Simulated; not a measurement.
**TeO₂ (Pbca, No. 61; start mp-2125; structure not from a measured cell)**

Computed with r²SCAN+rVV10 (plane waves, PAW).

Settings: plane-wave cutoff 500 eV, 8×8×4 k mesh (along the axes of the cell as run), Fermi–Dirac smearing 0.05 eV, scalar-relativistic PAW data made under PBE.

Cell (relaxed at this level):

```cif
data_O16Te8
_chemical_formula_sum 'Te8 O16'
_space_group_name_H-M_alt 'P 1'
_space_group_IT_number 1
_cell_length_a 5.36411
_cell_length_b 5.61018
_cell_length_c 12.15084
_cell_angle_alpha 90.000
_cell_angle_beta 90.000
_cell_angle_gamma 90.000
loop_
_space_group_symop_operation_xyz
  'x, y, z'
loop_
_atom_site_label
_atom_site_type_symbol
_atom_site_fract_x
_atom_site_fract_y
_atom_site_fract_z
_atom_site_occupancy
Te1 Te 0.52068 0.12301 0.38227 1
Te2 Te 0.47932 0.87699 0.61773 1
Te3 Te 0.97932 0.87699 0.88227 1
Te4 Te 0.02068 0.12301 0.11773 1
Te5 Te 0.02068 0.37699 0.61773 1
Te6 Te 0.97932 0.62301 0.38227 1
Te7 Te 0.47932 0.62301 0.11773 1
Te8 Te 0.52068 0.37699 0.88227 1
O1 O 0.71394 0.41915 0.33332 1
O2 O 0.28606 0.58085 0.66668 1
O3 O 0.78606 0.58085 0.83332 1
O4 O 0.21394 0.41915 0.16668 1
O5 O 0.21394 0.08085 0.66668 1
O6 O 0.78606 0.91915 0.33332 1
O7 O 0.28606 0.91915 0.16668 1
O8 O 0.71394 0.08085 0.83332 1
O9 O 0.36126 0.66979 0.97139 1
O10 O 0.63874 0.33021 0.02861 1
O11 O 0.13874 0.33021 0.47139 1
O12 O 0.86126 0.66979 0.52861 1
O13 O 0.86126 0.83021 0.02861 1
O14 O 0.13874 0.16979 0.97139 1
O15 O 0.63874 0.16979 0.52861 1
O16 O 0.36126 0.83021 0.47139 1
```

```json
{
 "band_gap": "2.56 eV (on the SCF k mesh)"
}
```

Note: the relaxation could not lower the start's symmetry, so the cell can be a saddle point above a distorted one.

Spin–orbit coupling is not included.

Static lattice: no zero-point or thermal effects.

A start named mp-… is a Materials Project structure, which need not be a measured phase.
